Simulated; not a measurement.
We look at the formation energy of Ti2O3 (corundum, R-3c) from the elements. Reaction: 2 Ti (hcp) + 3/2 O2 (gas) → Ti2O3 (corundum). The sign is products less reactants. The value is per atom of the solid.

Ti2O3 (corundum, R-3c), 10 atoms in the cell; metallic (partly filled levels) with PBE; spin state with PBE: run without spin, k-point mesh 8×8×8 on the run's own vectors.
```
CELL_PARAMETERS angstrom
     -2.54979     4.41637     0.00000
     -5.09958     0.00000     0.00000
     -2.54979     1.47212     4.67080
ATOMIC_POSITIONS crystal
  Ti 0.34528 0.34528 0.96417
  Ti 0.65472 0.65472 0.03583
  Ti 0.15472 0.15472 0.53583
  Ti 0.84528 0.84528 0.46417
  O  0.56224 0.25000 0.25000
  O  0.43776 0.75000 0.75000
  O  0.25000 0.93776 0.25000
  O  0.75000 0.06224 0.75000
  O  0.93776 0.56224 0.25000
  O  0.06224 0.43776 0.75000
```

Ti (hcp, P6₃/mmc), 2 atoms in the cell; spin state with PBE: run without spin, k-point mesh 24×24×14 on the run's own vectors. Conventional cell: a = 2.940 Å, b = 2.940 Å, c = 4.654 Å, α = 90.00°, β = 90.00°, γ = 120.00°.

An isolated O2 molecule (triplet) in a box of 11 × 11 × 13 Å.

Plane-wave PAW calculations with the program, its default PAW set, cutoff 420 eV, 500 eV for r2SCAN. The structures are at rest with PBE; other levels are single points on them, but for the rows marked own geometry. HSE06 runs on coarser k-point meshes, mended by the PBE difference between the two meshes. Some cells are metallic or hold partly filled levels, where a hybrid on a coarse mesh is less sure. Neutral cells; Fermi-Dirac smearing of at most 0.10 eV in the solids, energies taken to zero width. The lattices are those relaxed with PBE, so at other levels the solids can be strained, which adds to the spread. A dispersion term (D3(BJ), or D4 for r2SCAN) was computed beside these levels and is taken off wherever the name lacks it. The PAW files were made for PBE and serve at the other functionals too. Space groups of crystals are read within 0.01 Å. Static lattices, no vibrational contributions. No structure search was made; lower ones may exist.

Problem. Predict the value from PBE.

Solution. -2.89 eV/atom, for 2 Ti (hcp) + 3/2 O2 (gas) → Ti2O3 (corundum).

Problem. What do the other levels give, and how wide is the spread?

Solution. 
```
Level                  value (eV/atom)  less PBE
---------------------  ---------------  --------
PBE+D3(BJ)                       -2.94     -0.05
r2SCAN+D4                        -3.23     -0.34
HSE06+D3(BJ)                     -3.03     -0.14
r2SCAN (own geometry)            -3.17     -0.28
```

The levels shown span 0.34 eV/atom, from r2SCAN+D4 (-3.23) to PBE (-2.89).
